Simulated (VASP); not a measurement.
**Lattice constant a of wurtzite semiconductors: PBEsol against PBE**

VASP (plane waves, PAW); cells keep the symmetry of their structure type. Static lattice, each level at its own minimum.

Here x stands for PBE a and y for PBEsol less PBE.

| solid | PBE a (Å) | PBEsol less PBE (Å) | cut-off (eV) |
|---|---|---|---|
| BN | 2.556 | -0.013 | 520 |
| SiC | 3.092 | -0.015 | 520 |
| AlN | 3.130 | -0.015 | 520 |
| GaN | 3.220 | -0.038 | 520 |
| ZnO | 3.288 | -0.049 | 520 |
| ZnS | 3.850 | -0.062 | 520 |
| CdS | 4.207 | -0.072 | 520 |
| CdSe | 4.393 | -0.080 | 520 |
| MgTe | 4.608 | ? | 520 |

Taking a straight line for y over the 8 complete rows: With u = x - 3.5, the rows have u = -0.9440, -0.4080, -0.3700, -0.2800, -0.2120, 0.3500, 0.7070, 0.8930. Means: u -0.033000, y -0.0430. About the means, the sum of products is -0.11043 and the sum of squares of u is 2.7289; the slope is their ratio. Least squares gives y = -0.0443 - 0.04046·u. Residuals (row less fit): -0.0069, 0.0128, 0.0143, -0.0050, -0.0133, -0.0035, 0.0009, 0.0004; standard error 0.0103 (degrees of freedom: 6). The slope is -0.0405 with a standard error of 0.0062.

Estimate the missing y (x = 4.608); what did the run itself give?

u = 1.1080, so y = -0.0443 - 0.04046 × 1.1080 = -0.0891 Å. The calculation gives -0.047 Å, 0.0421 Å above the prediction (62.8 % of the range of y in the table). The row lies outside the fitted rows, so this is an extrapolation. From the scatter of the fitted rows alone, a prediction at this place has a standard error of 0.0130 Å, so the miss is 3.2 times that.

BN is here a metastable high-pressure form. SiC is here the rare 2H polytype. ZnS is here the high-temperature form. The rows are a random draw from the solids of this series computed here; series whose standard error about the line passes 12 to 30 % of the range of y, or with no trend, aren't shown in this form.
